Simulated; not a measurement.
## Mo vacancy in monolayer 1H MoS2

Computed with PBE, PAW (plane waves to 420 eV). The supercell holds 48 host sites (4×4×1 repeats of a cell of 3 atoms), with a 3×3×1 Γ-centred k-point sampling for the final energies. Site at the start: the Mo site. These values are not converged in cell size to better than tenths of an eV.  Spin–orbit coupling is left out. Each state is the lowest found from its start.

Formation energies E_f are those of the neutral cell. Chemical conditions: Mo-rich (Δμ(Mo) = 0.00 eV; only phases computed here count, gases as isolated molecules at 0 K); S-rich (Δμ(Mo) = -2.70 eV; only phases computed here count, gases as isolated molecules at 0 K). Reference phases: Mo: bcc Mo.

```json
[
 {"charge": "0", "moment (μB)": "not spin-polarised", "point group": "D3", "largest move off a lattice site (Å)": "0.08", "E_f, Mo-rich (eV)": "7.16", "E_f, S-rich (eV)": "4.46", "above the lowest spin state (eV)": "0.00"},
 {"charge": "0", "moment (μB)": "0.0", "point group": "D3", "largest move off a lattice site (Å)": "0.08", "E_f, Mo-rich (eV)": "7.16", "E_f, S-rich (eV)": "4.46", "above the lowest spin state (eV)": "0.00"}
]
```

Point groups are those of the whole cell at tolerances of 0.03 and 0.1 Å ("near" where only the looser one holds); none is given for unsettled states.

Starting moments that weren't kept: charge 0 began with 2 μB and ended with 0.0.

All states together cost around 8 core-hours (rough).
